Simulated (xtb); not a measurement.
xtb 6.7.1, GFN2-xTB: Cd(SH)(nacnac)(dme) (CC1=CC(C)=[N](C)->[Cd]2([SH])([N]1C)<-[O](C)CC[O]->2C), 41 atoms. The geometry is a generated start, not checked to be a minimum at this level.

```
Item                                                                                                            Value
------------------------  -------------------------------------------------------------------------------------------
method                                                                                                       GFN2-xTB
--acc                                                                                                     1 (default)
--etemp (K)                                                                                             300 (default)
detailed input (--input)  none: ANC optimiser, Lindh (1995) Hessian, microcycle=20, maxdispl=1.0, hlow=0.01 (default)
basis functions                                                                                                    98
valence electrons                                                                                                  98
```

Charge 0 and multiplicity 1 are set for this test and not shown to be the ground state.

The structure is relaxed from this start with --opt LEVEL for the levels crude, sloppy, loose, lax, normal, tight, vtight, extreme, once each. Up to the end of the extreme run atoms move by at most 1.4 Å along an axis.

### Question
Choose the cheapest level whose final energy lies within 20 meV of that of extreme.

### Answer
normal: 44 cycles against 68, ending 0.72 meV above.

```
level    cycles  energy above the extreme run (meV)  gradient norm (eV/Å)
-------  ------  ----------------------------------  --------------------
crude         1                                  95                  0.11
sloppy        1                                  95                  0.11
loose         1                                  95                  0.11
lax           1                                  95                  0.11
normal       44                                0.72                 0.015
tight        52                                0.21                 0.021
vtight       68                          under 0.01                0.0015
extreme      68                                   —                0.0015
```
